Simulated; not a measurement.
Start from RbBr in the rock salt structure (space group Fm-3m, No. 225; a = 7.0177 Å). Axes: x, y, z lie along the cube axes.

The values are results of an electronic-structure code, PBE, PAW, cutoff 420 eV, without spin-orbit coupling, not measurements.

Before the change:

The shortest interatomic distance is 3.509 Å and the gap character is direct at Γ. The band gap is 4.19 eV.

The change: biaxial strain +0.50 %, plane normal [001], relaxed out of plane (Cartesian); in-plane vectors clamped, the third vector and the atoms free.

Estimate the effect on the shortest interatomic distance, gap character, band gap and out-of-plane strain.

The shortest interatomic distance falls by 0.0055 Å to 3.503 Å; the gap character stays direct at Γ; the band gap shrinks by 0.02 eV to 4.17 eV; the out-of-plane strain is -0.16 %.

No phonon test of stability was made. k-point labels follow each cell's own Brillouin zone.
